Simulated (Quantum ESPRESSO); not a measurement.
Quantum ESPRESSO run on W2C (P-3m1, 3 atoms in the cell): self-consistent single point.

Method of the run: PBE, PseudoDojo standard norm-conserving (PBE) pseudopotentials (plane waves; Quantum ESPRESSO).

The change in words: lattice scaled by 0.98. Reference geometry:
```xyz
3
Lattice="3.1017 0.0000 0.0000 -1.5508 2.6861 0.0000 0.0000 0.0000 4.7266" Properties=species:S:1:pos:R:3 pbc="T T T"
W      0.0000     1.7908     3.5276
W      1.5508     0.8954     1.1990
C      0.0000     0.0000     0.0000
```

Reference input (self-consistent single point, DFT, PBE, plane waves, PseudoDojo standard norm-conserving (PBE) pseudopotentials): ecutwfc = 85 Ry; occupations = smearing; smearing = gaussian; degauss = 0.0073499 Ry; potentials = {W: W.upf, C: C.upf}; K_POINTS = automatic 10 10 6 0 0 0; conv_thr = 1e-09 Ry; mixing_beta = 0.4. This run's input differs from it in these lines:

```diff
@@ -26,4 +26,4 @@
 ATOMIC_POSITIONS bohr
-W     0.0000000000    3.3840287875    6.6662296472
-W     2.9306548971    1.6920143938    2.2657838685
+W     0.0000000000    3.3163481495    6.5329055620
+W     2.8720417452    1.6581740747    2.2204683637
 C     0.0000000000    0.0000000000    0.0000000000
@@ -32,5 +32,5 @@
 CELL_PARAMETERS angstrom
-   3.1016715692     0.0000000000     0.0000000000
-  -1.5508357846     2.6861263731     0.0000000000
-   0.0000000000     0.0000000000     4.7266180000
+   3.0396380807     0.0000000000     0.0000000000
+  -1.5198190403     2.6324037962     0.0000000000
+   0.0000000000     0.0000000000     4.6320860000
```

The program printed (abridged):

```
     Self-consistent Calculation

     iteration #  1     ecut=    85.00 Ry     beta= 0.40

---- Real-time Memory Report at c_bands before calling an iterative solver
           132 MiB given to the printing process from OS
            95 MiB allocation reported by mallinfo(arena+hblkhd)
------------------

     total energy              =    -315.26664428 Ry
     estimated scf accuracy    <       0.55795085 Ry

     iteration #  2     ecut=    85.00 Ry     beta= 0.40

---- Real-time Memory Report at c_bands before calling an iterative solver
           142 MiB given to the printing process from OS
   [... lines left out ...]

---- Real-time Memory Report at c_bands before calling an iterative solver
           148 MiB given to the printing process from OS
           112 MiB allocation reported by mallinfo(arena+hblkhd)
------------------

     total energy              =    -315.44705404 Ry
     estimated scf accuracy    <          1.5E-09 Ry

     iteration # 13     ecut=    85.00 Ry     beta= 0.40

---- Real-time Memory Report at c_bands before calling an iterative solver
           148 MiB given to the printing process from OS
           112 MiB allocation reported by mallinfo(arena+hblkhd)
------------------
     End of self-consistent calculation

     the Fermi energy is    21.9842 ev

!    total energy              =    -315.44705404 Ry
     estimated scf accuracy    <          3.9E-10 Ry
     smearing contrib. (-TS)   =      -0.00096429 Ry
     internal energy E=F+TS    =    -315.44608975 Ry

     convergence has been achieved in  13 iterations

     Forces acting on atoms (cartesian axes, Ry/au):

     atom    1 type  1   force =    -0.00000000    0.00000000   -0.01227033
     atom    2 type  1   force =     0.00000000   -0.00000000    0.01227033
     atom    3 type  2   force =     0.00000000    0.00000000    0.00000000

     Total force =     0.017353     Total SCF correction =     0.000094

          total   stress  (Ry/bohr**3)                   (kbar)     P=       88.59
   0.00056053  -0.00000000   0.00000000           82.46       -0.00        0.00
  -0.00000000   0.00056053   0.00000000           -0.00       82.46        0.00
   0.00000000   0.00000000   0.00068554            0.00        0.00      100.85

   JOB DONE.
```

The run converged in 13 iterations. Against the reference run the free energy goes down by 7.7 meV/atom, the pressure goes from -11.08 to 8.86 GPa and the largest force goes from 0.209 to 0.315 eV/Å.

The starting cell comes from a database of computed structures (which also holds hypothetical and non-ambient phases and stackings), without a prior relaxation at this level. Its lattice was rescaled by a random factor within 2.5 % of one. For this run, on top of that: lattice scaled by 0.98. Spin polarisation is off. With a pressure of about 9 GPa the cell is away from its equilibrium volume at this level.

Cost on one core of a shared machine: roughly 2 min.
